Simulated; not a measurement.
# Cu3Au: response to strain

Start from Cu$_{3}$Au in the Cu3Au type structure (space group Pm-3m, No. 221; relaxed with 0.1 eV smearing).

```
CELL_PARAMETERS angstrom
      3.78082     0.00000     0.00000
      0.00000     3.78082     0.00000
      0.00000     0.00000     3.78082
ATOMIC_POSITIONS crystal
  Cu 0.00000 0.50000 0.50000
  Cu 0.50000 0.50000 0.00000
  Cu 0.50000 0.00000 0.50000
  Au 0.00000 0.00000 0.00000
```

Cartesian axes are those of the cell as printed.

Strains are applied to the cell and any free atomic positions relax; under biaxial strain the out-of-plane vector relaxes too.

Levels (PAW): PBE (420 eV, without spin-orbit coupling); r2SCAN (500 eV, spin-orbit coupling left out).

The base cell above is that of PBE; each level relaxes its own structures.

Notes on the quantities. energy relative to the base: free energy F.

| case | energy relative to the base, PBE | energy relative to the base, r2SCAN |
|---|---|---|
| biaxial strain −0.22 %, plane normal [001], relaxed out of plane | +0.1 meV/atom | +0.1 meV/atom |
| biaxial strain +0.54 %, plane normal [001], relaxed out of plane | +0.3 meV/atom | (withheld) |
| biaxial strain +1.60 %, plane normal [001], relaxed out of plane | +2.7 meV/atom | +2.8 meV/atom |
| biaxial strain +2.60 %, plane normal [111], relaxed out of plane | +12 meV/atom | (withheld) |
| isotropic strain −2.72 % | +45 meV/atom | +49 meV/atom |
| isotropic strain +0.71 % | +2.6 meV/atom | (withheld) |
| isotropic strain +0.98 % | +4.9 meV/atom | (withheld) |
| isotropic strain +2.41 % | +28 meV/atom | +31 meV/atom |
| uniaxial strain ε_xx = −1.26 % | +1.2 meV/atom | +1.3 meV/atom |
| uniaxial strain ε_yy = +3.63 % | +9.3 meV/atom | (withheld) |
| uniaxial strain ε_zz = +0.97 % | +0.7 meV/atom | +0.8 meV/atom |

What belongs in the blanks?


- biaxial strain +0.54 %, plane normal [001], relaxed out of plane, energy relative to the base, r2SCAN: +0.3 meV/atom
- biaxial strain +2.60 %, plane normal [111], relaxed out of plane, energy relative to the base, r2SCAN: +13 meV/atom
- isotropic strain +0.71 %, energy relative to the base, r2SCAN: +2.9 meV/atom
- isotropic strain +0.98 %, energy relative to the base, r2SCAN: +5.4 meV/atom
- uniaxial strain ε_yy = +3.63 %, energy relative to the base, r2SCAN: +10 meV/atom

The two levels differ by at most about 4.2 meV/atom. Near ties aside, they put the cases in the same order.

Whether these cells are dynamically stable was not tested. All final runs are without spin polarisation.
